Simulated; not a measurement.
AlSb (zinc blende), {100} plane, cut in the gap of 1.56 Å between Al and Sb layers, slip along 1/2<110> (one of the two unlike <110> directions of this polar plane). One fault in a tilted periodic cell of 12 layers (18.675 Å high, held); atoms relax along the normal alone, which with the held height raises the peaks somewhat. Slip vector 4.402 Å long. k-points: Γ-centred 6×6×2 mesh; occupations: Fermi-Dirac, 0.050 eV; spin polarisation not allowed. No spin-orbit coupling.

**Question.** What is the computed shape of the fault-energy line (peak, inner minima, steepest slope) (PBE)?

**Answer.** 
- highest fault energy on the line: 1480 mJ/m² at 0.50 of the slip
- inner minima (faults that can rest on this line): none on the points computed
- steepest rise (ideal shear stress of rigid slip, from neighbouring points): 11 GPa
- pressure of the held cell at the peak: -1.00 GPa
(fraction of slip, γ (mJ/m²)): (0.000, 0); (0.083, 60); (0.167, 240); (0.250, 544); (0.333, 949); (0.417, 1322); (0.500, 1482); (0.583, 1322); (0.667, 950); (0.750, 544); (0.833, 240); (0.917, 59)
